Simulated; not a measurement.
**Pressure series in CsCl**

Base system: CsCl in the CsCl type structure (space group Pm-3m, No. 221; a = 4.205 Å).

Cell and atoms are relaxed at each pressure.

The values are results of PBE/PAW, without spin-orbit coupling, not measurements.

Computed cases, in order: pressure −2 GPa; pressure −1 GPa; 0 GPa (base); pressure 0.3 GPa; pressure 0.7 GPa; pressure 1.5 GPa; pressure 3 GPa; pressure 5 GPa; pressure 7.5 GPa; pressure 10 GPa.

**Question.** Between which two neighbouring cases does the gap turn between direct and indirect?

**Answer.** Between pressure −2 GPa (4.00 eV, indirect, M → Γ) and pressure −1 GPa (4.67 eV, direct at Γ). The whole series: pressure −2 GPa: 4.00 eV, indirect, M → Γ; pressure −1 GPa: 4.67 eV, direct at Γ; 0 GPa (base): 5.01 eV, direct at Γ; pressure 0.3 GPa: 5.09 eV, direct at Γ; pressure 0.7 GPa: 5.20 eV, direct at Γ; pressure 1.5 GPa: 5.38 eV, direct at Γ; pressure 3 GPa: 5.30 eV, direct at Γ; pressure 5 GPa: 5.20 eV, direct at Γ; pressure 7.5 GPa: 5.07 eV, direct at Γ; pressure 10 GPa: 4.94 eV, direct at Γ.

Load acts through the strain it causes; cell and atoms are relaxed under it. Stability against distortions was not tested. Competing high-pressure phases were not computed.
